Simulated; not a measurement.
## Input and output of a self-consistent single point for Ta2Si (I4/mcm, 6 atoms in the cell) (unnamed code)

Method: LDA (PW92), PAW files made with PBE (plane waves; the unnamed code).

Input as run:

Unnamed-code input:
```yaml
crystal:
  lattice:
    - [-3.087765, 3.087765, 2.523640]
    - [3.087765, -3.087765, 2.523640]
    - [3.087765, 3.087765, -2.523640]
  atoms:
    - { symbol: Ta, position_ang: [2.077510, 1.010255, 2.523640] }
    - { symbol: Ta, position_ang: [1.010255, 2.077510, 0.000000] }
    - { symbol: Ta, position_ang: [-1.010255, 2.077510, 2.523640] }
    - { symbol: Ta, position_ang: [4.098020, 1.010255, -0.000000] }
    - { symbol: Si, position_ang: [0.000000, 0.000000, 1.261820] }
    - { symbol: Si, position_ang: [0.000000, -0.000000, 3.785460] }
basis:
  ecutwfc: 420.0
kpoints:
  mp_grid: { grid: [7, 7, 7] }
hamiltonian:
  xc: lda
  pseudopotentials: { paw: { folder: ./paw }, kind: paw }
scf:
  occupations: { method: gaussian, width: 0.1 }
output:
  forces: true
  eigenvalues: true
  stress: true
```

The program printed (abridged):

```
WARN dft: RAYON_NUM_THREADS=1 ignored (pool sized by the plan → 1); use --threads N
Pseudopotentials: kind: paw
Pseudopotential: Ta, paw, valence charge 13
Pseudopotential: Si, paw, valence charge 4
Crystal: 6 atoms, lattice volume = 96.244 Å³
Basis set: ecut = 420 eV, 1945 PW (Γ)
Bands: 36, of which v1, the nominal top of the filled ones, is band 30 counted from 1 (29 counted from 0)
Symmetry: 16 space group operations
Space group: I4/mcm (ITA 140), of the structure as read, at distance tolerance 4.6e-5 Å
k-points: 40 of 343
PAW frozen core: Ta, regenerated for the run's functional, and the local potential with it
PAW frozen core: Si, regenerated for the run's functional, and the local potential with it
Initial density: superposition of atomic densities (chi_scale 0.1, normalization cell, long waves kept (reshape's long-wave potential 0.00 eV rms))
Initial wavefunctions: pseudopotential atomic-orbital guess
Eigensolver: davidson
Functional: x = slater, c = lda
SCF iter   1: F=—  HF=-39954.852735 eV  |F-HF|=—  |Δ(HF+E_count)|=         —  Δρ=4.04e-2  dr2=1.72e0  ethr=3.10e-3  ⟨swp⟩=5.8  Hψ=6201  notcnv=0
all-band conjugate gradients solve this SCF's bands
preconditioner: auto → Kerker (q_TF=auto, 2.522 Å⁻¹)
SCF iter   2: F=—  HF=-39954.377331 eV  |F-HF|=—  |Δ(HF+E_count)|=   4.75e-1  Δρ=2.35e-2  dr2=5.30e-1  ethr=2.86e-3  ⟨swp⟩=2.5  Hψ=2273  notcnv=0  defer=36
SCF iter   3: F=—  HF=-39954.181785 eV  |F-HF|=—  |Δ(HF+E_count)|=   1.96e-1  Δρ=3.08e-3  dr2=1.08e-2  ethr=8.83e-4  ⟨swp⟩=3.2  Hψ=2687  notcnv=0  defer=36
SCF iter   4: F=—  HF=-39954.178393 eV  |F-HF|=—  |Δ(HF+E_count)|=   3.39e-3  Δρ=2.71e-4  dr2=5.64e-5  ethr=1.80e-5  ⟨swp⟩=2.0  Hψ=1955  notcnv=0  defer=36
SCF iter   5: F=—  HF=-39954.178370 eV  |F-HF|=—  |Δ(HF+E_count)|=   2.27e-5  Δρ=4.76e-5  dr2=2.46e-6  ethr=9.40e-8  ⟨swp⟩=2.0  Hψ=2002  notcnv=0  defer=36
SCF iter   6: F=-39954.178369 eV  HF=-39954.178369 eV  |F-HF|=3.71e-8  |Δ(HF+E_count)|=   4.73e-7  Δρ=9.28e-6  dr2=8.44e-8  ethr=1.67e-10  ⟨swp⟩=8.2  Hψ=7129  notcnv=0
SCF 1 converged in 6 iterations: F = -39954.178369 eV  dr2 = 8.44e-8
SCF converged after 6 iterations
Free energy (F): -39954.178369 eV
Harris-Foulkes:  -39954.178369 eV  (|F-HF|=3.71e-8)
Internal energy: -39954.157552 eV  (E = F + TS)
E sigma→0 (E₀):  -39954.167961 eV
Entropy (-TS):   -0.020817 eV (-3.470 meV/atom)
Fermi energy:    17.114378 eV
--- Per-component energies (eV) ---
  E_band       = -441.850396
  E_kinetic    = 1661.591626
  E_local      = -2507.279975  (includes V_loc(G=0)·N_el)
  E_nonlocal   = 23.135193
  E_hartree    = 926.836938
  E_xc         = -1390.446148
  E_vxc        = -1038.149263  (∫ρ·V_xc dr)
  E_paw        = -33201.111842  (= ΣΔE_a)
  E_vpaw       = -434.822797  (= ΣTr[D̂ρ^β])
  E_aug_tail   = 0.000453  (compensation charges beyond the density's cutoff)
  E_ewald      = -5468.088446
  E_core_change = 1.204650  (= ΣΔE_core)
  E_smearing   = -0.020817  (= −TS)
  E_closure    = 0.000000  (closes the sum)
  Σ components = -39954.178369   (vs F -39954.178369, Δ=0.00e0)
--- Forces (eV/Å), atoms counted from 1 ---
  atom   1  Ta     0.04703053    -0.04703053     0.00000000
  atom   2  Ta    -0.04703053     0.04703053     0.00000000
  atom   3  Ta     0.04703053     0.04703053     0.00000000
  atom   4  Ta    -0.04703053    -0.04703053     0.00000000
  atom   5  Si    -0.00000000     0.00000000     0.00000000
  atom   6  Si    -0.00000000     0.00000000     0.00000000
  max |Σ_I F_I| component: 2.08e-17 eV/Å
--- Stress (GPa, compression-positive) ---
       -8.079121      -0.000000       0.000000
       -0.000000      -8.079121       0.000000
        0.000000      -0.000000      -6.483852
  P = ⅓ Tr σ = -7.5474 GPa (-75.474 kbar)
  The stress holds the Pulay correction. Without it, at fixed plane waves, as pw.x and ABINIT print it: P = -7.5637 GPa
--- Band table (eV; the first three rows and the last of 40) ---
  k-point 0: bands = ["-50.6381", "-50.6001", "-50.5582", "-50.5582", "-17.3293", "-17.3293", "-17.3129", "-17.2696", "-17.2696", "-17.2324", "-17.2297", "-17.1240", "-16.9850", "-16.7394", "-16.7271", "-16.7271", "5.1367", "9.6963", "12.2218", [...]
  k-point 1: bands = ["-50.6353", "-50.6000", "-50.5610", "-50.5582", "-17.3586", "-17.3294", "-17.2893", "-17.2844", "-17.2700", "-17.2190", "-17.2045", "-17.1357", "-16.9587", "-16.7550", "-16.7454", "-16.7284", "5.3047", "9.8079", "11.6871", [...]
  k-point 2: bands = ["-50.6286", "-50.5989", "-50.5689", "-50.5582", "-17.3595", "-17.3256", "-17.3196", "-17.2751", "-17.2709", "-17.2071", "-17.1573", "-17.1534", "-16.9023", "-16.8184", "-16.7640", "-16.7316", "5.7420", "10.0971", "10.7677", [...]
  k-point 39: bands = ["-50.5998", "-50.5952", "-50.5801", "-50.5795", "-17.4714", "-17.4354", "-17.3152", "-17.2471", "-17.2104", "-17.1533", "-17.0924", "-17.0208", "-16.8603", "-16.8515", "-16.8234", "-16.8124", "7.0665", "10.0835", "10.8661", [...]
```

The run converged in 6 iterations.

The starting cell comes from a database of computed structures (which also holds hypothetical and non-ambient phases and stackings), without a prior relaxation at this level. Spin-orbit coupling is off. Spin polarisation is off. With a pressure of about -8 GPa the cell is away from its equilibrium volume at this level. The unnamed code's pressure includes its estimate of the finite-basis (Pulay) stress.
